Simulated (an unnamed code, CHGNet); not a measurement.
## LiAlO2 (R-3m, No. 166, 4 atoms in the primitive cell, a and c of the hexagonal cell; start mp-8001; the layered α phase; the γ phase has another space group): properties by level of theory

```tsv
level (code)	equilibrium lattice constant a (Å)	lattice parameter c (Å)
CHGNet 0.3.0	2.831	14.367
PBE-D4 (unnamed code)	[?]	14.160
r²SCAN (unnamed code)	2.797	14.162
```

Task: Complete the blanks.

Result: 
- PBE-D4 (unnamed code), equilibrium lattice constant a (Å): 2.807

Caveats: the relaxation could not lower the start's symmetry, so the cell can be a saddle point above a distorted one (CHGNet 0.3.0, PBE-D4, r²SCAN). The unnamed code's density-functional and Hartree–Fock values are scalar-relativistic unless marked +SOC, with PAW data made under PBE.

A start named mp-… is a Materials Project structure.
